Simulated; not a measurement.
Start from CdS in the wurtzite structure (space group P6_3mc, No. 186; a = 4.196 Å, c = 6.830 Å). Axes: x lies along a and z along c of the hexagonal cell.

Perturbation: tensor shear ε_xz = +0.67 % (engineering shear γ = 0.0134); the atoms relax in the strained cell.

Computed with PBE, no spin-orbit coupling.

Question: Give the band edges at the high-symmetry points of the new zone, measured from its valence-band maximum.

Answer: 
| point | valence edge (eV) | conduction edge (eV) |
|---|---|---|
| Γ | 0.00 | 1.10 |
| Y | -0.70 | 3.60 |
| M | -1.22 | 3.44 |
| A | -0.36 | 2.75 |
| L₂ | -1.20 | 3.41 |
| V₂ | -0.70 | 3.61 |

The gap is 1.10 eV, direct at Γ.

Whether these cells are dynamically stable was not tested. k-point labels follow each cell's own Brillouin zone.
